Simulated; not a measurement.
Starting geometry of a relaxation of a model of amorphous Ta16O40Cu, as a machine-learned potential (CHGNet) left it. It is a model cell: composition and starting density were chosen by hand, and all elements were melted together.

```
CuTa16O40
1.0
    9.29967     0.00000     0.00000
    0.00000     9.29967     0.00000
    0.00000     0.00000     9.29967
Ta O Cu
16 40 1
Direct
  0.77343   0.19608   0.04452
  0.37916   0.78763   0.69014
  0.96871   0.50377   0.90166
  0.07590   0.01789   0.28901
  0.01100   0.68490   0.50591
  0.73949   0.73034   0.24995
  0.52456   0.41167   0.18363
  0.20447   0.47354   0.65543
  0.59636   0.55052   0.80730
  0.21995   0.13826   0.74103
  0.97620   0.40046   0.29496
  0.45045   0.96541   0.37640
  0.00210   0.88335   0.97212
  0.46717   0.03279   0.98942
  0.66649   0.28604   0.51116
  0.87473   0.00658   0.61829
  0.39848   0.87119   0.88753
  0.90762   0.02039   0.40770
  0.53971   0.13564   0.43537
  0.84437   0.79962   0.09695
  0.65974   0.04531   0.93896
  0.58932   0.61946   0.18455
  0.05885   0.69582   0.91394
  0.78355   0.58770   0.88182
  0.44042   0.94684   0.17338
  0.78683   0.34852   0.19112
  0.85948   0.31175   0.90498
  0.33082   0.41133   0.19294
  0.32660   0.99241   0.65139
  0.56446   0.21045   0.12375
  0.86111   0.79418   0.58225
  0.36836   0.18636   0.89465
  0.56359   0.41441   0.38768
  0.65381   0.87835   0.34610
  0.11219   0.49179   0.44290
  0.01837   0.48269   0.10546
  0.14781   0.37168   0.83927
  0.28857   0.29878   0.60618
  0.91851   0.07005   0.10375
  0.42541   0.79411   0.48776
  0.08911   0.81698   0.38568
  0.25932   0.04274   0.37467
  0.37365   0.56523   0.74641
  0.13398   0.02704   0.88746
  0.07766   0.23198   0.27224
  0.03905   0.12914   0.63921
  0.99472   0.52188   0.68478
  0.18942   0.70237   0.62904
  0.63414   0.40752   0.67235
  0.13498   0.90246   0.13296
  0.71547   0.12253   0.64247
  0.85405   0.32537   0.45688
  0.88501   0.93765   0.81334
  0.57868   0.73945   0.72435
  0.53691   0.45322   0.97072
  0.87141   0.60341   0.35405
  0.25709   0.36552   0.01413
```

All values below come from PBE, scalar-relativistic without spin-orbit coupling (plane waves to 420 eV, PAW). Sampling: the zone centre alone; Fermi-Dirac width 0.02 eV; collinear spin, started from a total moment of 1 μB (at the end a net moment of 1.0 μB). The cell is held.

Bonds are counted up to Ta-Ta 3.12 Å, Ta-O 2.46 Å, Ta-Cu 3.01 Å, O-O 1.58 Å, O-Cu 2.38 Å, Cu-Cu 2.90 Å. Two cations that share two anions don't count as bonded, nor two that share one unless they lie closer than Ta-Ta 3.04 Å, Ta-Cu 2.93 Å, Cu-Cu 2.82 Å.

### Question
What does the relaxation do?

### Answer
The energy falls by 10 meV/atom in 12 steps, and the largest force component goes from 0.75 to 0.023 eV/Å. The calculation finished and met its thresholds. Stress components of up to 4.4 GPa stay. Mean coordination at one set of cut-offs (metal atoms count anions alone where O, N, F or Cl are present): Ta 5.44 to 5.38, O 2.25 to 2.20, Cu 3.00 to 2.00.

### Question
How do the atoms move (Å, apart from the cell's own change and a common shift)?

### Answer

```json
[
 {"atom": "O55", "dx": "-0.20", "dy": "0.26", "dz": "-0.01"},
 {"atom": "O26", "dx": "0.08", "dy": "-0.21", "dz": "0.10"},
 {"atom": "O29", "dx": "0.20", "dy": "0.03", "dz": "-0.10"},
 {"atom": "O44", "dx": "0.13", "dy": "-0.17", "dz": "-0.08"},
 {"atom": "Cu57", "dx": "-0.11", "dy": "0.18", "dz": "-0.04"},
 {"atom": "O30", "dx": "-0.02", "dy": "0.14", "dz": "-0.14"},
 {"atom": "O48", "dx": "-0.06", "dy": "0.10", "dz": "0.15"},
 {"atom": "O43", "dx": "0.04", "dy": "-0.01", "dz": "-0.18"},
 {"atom": "O54", "dx": "0.05", "dy": "-0.08", "dz": "-0.14"},
 {"atom": "O36", "dx": "-0.13", "dy": "0.02", "dz": "0.09"},
 {"atom": "O17", "dx": "0.12", "dy": "-0.05", "dz": "-0.09"},
 {"atom": "O21", "dx": "0.05", "dy": "-0.08", "dz": "0.12"},
 {"atom": "O46", "dx": "0.07", "dy": "-0.13", "dz": "-0.01"},
 {"atom": "Ta10", "dx": "0.11", "dy": "-0.06", "dz": "-0.08"},
 {"atom": "O25", "dx": "-0.07", "dy": "0.12", "dz": "-0.02"},
 {"atom": "O37", "dx": "-0.06", "dy": "-0.12", "dz": "-0.01"},
 {"atom": "Ta7", "dx": "-0.09", "dy": "0.05", "dz": "-0.06"},
 {"atom": "O28", "dx": "-0.08", "dy": "0.08", "dz": "-0.02"},
 {"atom": "O32", "dx": "0.06", "dy": "-0.08", "dz": "-0.06"},
 {"atom": "O47", "dx": "-0.11", "dy": "0.03", "dz": "-0.01"},
 {"atom": "O19", "dx": "0.03", "dy": "0.01", "dz": "-0.11"},
 {"atom": "O49", "dx": "-0.05", "dy": "-0.10", "dz": "0.02"},
 {"atom": "O22", "dx": "0.10", "dy": "-0.04", "dz": "0.00"},
 {"atom": "O41", "dx": "-0.06", "dy": "0.04", "dz": "0.08"},
 {"atom": "Ta2", "dx": "0.05", "dy": "-0.04", "dz": "-0.09"},
 {"atom": "O40", "dx": "-0.06", "dy": "-0.03", "dz": "-0.08"},
 {"atom": "Ta8", "dx": "-0.08", "dy": "0.03", "dz": "0.06"},
 {"atom": "O53", "dx": "0.01", "dy": "0.08", "dz": "0.05"},
 {"atom": "O39", "dx": "0.09", "dy": "-0.02", "dz": "0.03"},
 {"atom": "O24", "dx": "-0.01", "dy": "-0.09", "dz": "0.02"},
 {"atom": "O52", "dx": "0.00", "dy": "0.04", "dz": "0.08"},
 {"atom": "O34", "dx": "-0.07", "dy": "0.00", "dz": "-0.05"},
 {"atom": "Ta5", "dx": "0.00", "dy": "-0.01", "dz": "0.08"},
 {"atom": "O56", "dx": "-0.01", "dy": "0.04", "dz": "0.07"},
 {"atom": "O18", "dx": "-0.08", "dy": "0.00", "dz": "0.00"},
 {"atom": "O38", "dx": "-0.03", "dy": "-0.01", "dz": "0.07"},
 {"atom": "Ta3", "dx": "0.08", "dy": "-0.01", "dz": "-0.01"},
 {"atom": "O50", "dx": "0.00", "dy": "-0.01", "dz": "0.08"},
 {"atom": "Ta13", "dx": "0.07", "dy": "0.03", "dz": "0.02"},
 {"atom": "O27", "dx": "0.02", "dy": "-0.04", "dz": "0.05"},
 {"atom": "Ta4", "dx": "-0.05", "dy": "0.01", "dz": "0.05"},
 {"atom": "Ta14", "dx": "0.03", "dy": "-0.05", "dz": "-0.05"},
 {"atom": "O35", "dx": "0.02", "dy": "0.01", "dz": "0.06"},
 {"atom": "Ta1", "dx": "0.05", "dy": "-0.03", "dz": "0.04"},
 {"atom": "Ta11", "dx": "0.02", "dy": "0.02", "dz": "0.06"},
 {"atom": "O23", "dx": "-0.02", "dy": "0.00", "dz": "0.06"},
 {"atom": "O31", "dx": "0.01", "dy": "0.04", "dz": "0.05"},
 {"atom": "O33", "dx": "0.00", "dy": "-0.02", "dz": "-0.06"},
 {"atom": "Ta9", "dx": "0.04", "dy": "-0.02", "dz": "-0.04"},
 {"atom": "O51", "dx": "-0.03", "dy": "-0.02", "dz": "-0.04"},
 {"atom": "O45", "dx": "0.00", "dy": "0.02", "dz": "0.05"},
 {"atom": "Ta12", "dx": "-0.03", "dy": "0.04", "dz": "-0.01"},
 {"atom": "Ta6", "dx": "0.04", "dy": "0.01", "dz": "0.01"},
 {"atom": "O42", "dx": "-0.03", "dy": "0.03", "dz": "0.00"},
 {"atom": "Ta15", "dx": "-0.02", "dy": "0.01", "dz": "-0.03"},
 {"atom": "Ta16", "dx": "0.00", "dy": "0.01", "dz": "0.03"},
 {"atom": "O20", "dx": "0.00", "dy": "0.01", "dz": "0.00"}
]
```
